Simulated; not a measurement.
A geometry from early in the relaxation of OH on the 1x1 (100) surface of monoclinic ZrO2 (cut with top plane 2 O), one in a 1x1 cell, started at the site 'bridge O-O (span 5.4 Å)'.

Host crystal: monoclinic ZrO2, with a band gap (PBE, scalar-relativistic without spin-orbit coupling).

```yaml
crystal:
  lattice:
    - [5.24177, 0.00000, 0.00000]
    - [0.00000, 5.37884, 0.00000]
    - [0.00000, 0.00000, 29.00000]
  atoms:
    - { symbol: O, position: [0.19624, 0.87249, 0.33776] }
    - { symbol: O, position: [0.30376, 0.37249, 0.33776] }
    - { symbol: Zr, position: [0.07348, 0.16444, 0.37438] }
    - { symbol: Zr, position: [0.42652, 0.66444, 0.37438] }
    - { symbol: O, position: [0.74107, 0.90195, 0.40069] }
    - { symbol: O, position: [0.75893, 0.40195, 0.40069] }
    - { symbol: O, position: [0.24260, 0.43749, 0.42438] }
    - { symbol: O, position: [0.25740, 0.93749, 0.42438] }
    - { symbol: Zr, position: [0.55443, 0.17422, 0.45111] }
    - { symbol: Zr, position: [0.94557, 0.67422, 0.45111] }
    - { symbol: O, position: [0.66766, 0.50149, 0.48762] }
    - { symbol: O, position: [0.83234, 0.00149, 0.48762] }
    - { symbol: O, position: [0.16766, 0.67439, 0.51238] }
    - { symbol: O, position: [0.33234, 0.17439, 0.51238] }
    - { symbol: Zr, position: [0.05443, 0.00165, 0.54889] }
    - { symbol: Zr, position: [0.44557, 0.50165, 0.54889] }
    - { symbol: O, position: [0.74260, 0.73839, 0.57562] }
    - { symbol: O, position: [0.75740, 0.23839, 0.57562] }
    - { symbol: O, position: [0.24107, 0.27393, 0.59931] }
    - { symbol: O, position: [0.25893, 0.77393, 0.59931] }
    - { symbol: Zr, position: [0.57348, 0.01144, 0.62562] }
    - { symbol: Zr, position: [0.92652, 0.51144, 0.62562] }
    - { symbol: O, position: [0.69624, 0.30339, 0.66224] }
    - { symbol: O, position: [0.80376, 0.80339, 0.66224] }
    - { symbol: O, position: [0.25000, 0.05339, 0.68637] }
    - { symbol: H, position: [0.35493, 0.05339, 0.71396] }
```

Slab: 26 atoms, 9.4 Å thick at the start under the adsorbate (thin: gaps and levels are the slab's own); k 4x4x1, smearing 0.01 eV, dipole-corrected; one frame; no symmetry held; spin-polarised, no spin-orbit, no U, no dispersion correction.

**Question.** Which of the free atoms feel forces over three tenths of the largest in PBE run with an electronic-structure code, and what are they? Held atoms (counted from 1): 1, 2, 3, 4, 5, 6, 7, 8, 9, 10, 11, 12.

**Answer.** 

```json
[
 {"atom": "Zr21", "Fx (eV/Å)": "-1.89", "Fy": "-0.12", "Fz": "0.65"},
 {"atom": "O25", "Fx (eV/Å)": "0.56", "Fy": "0.17", "Fz": "-0.96"},
 {"atom": "Zr22", "Fx (eV/Å)": "0.88", "Fy": "-0.18", "Fz": "-0.27"},
 {"atom": "O24", "Fx (eV/Å)": "0.29", "Fy": "-0.23", "Fz": "0.50"}
]
```
